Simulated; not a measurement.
The reference is Cs in the bcc (W type) structure (space group Im-3m, No. 229; a = 6.157 Å). Axes: x, y, z lie along the cube axes.

Method: PBE, PAW, cutoff 420 eV, no spin-orbit coupling.

The change: a free-standing slab of 3 layers (3 atoms, 1 a layer) is cut normal to [110], with 15 Å of vacuum and the in-plane cell held at bulk; forces were under the threshold from the start, so the atoms kept their bulk positions.

What happens to the excess energy per area of both faces?

The excess energy per area of both faces (slab less bulk energy over the cell's area: twice a surface energy) is 0.13 J/m².

Slab and bulk use different k-meshes, which limits the precision of the excess energy. Whether these cells are dynamically stable was not tested. All final runs are without spin polarisation.
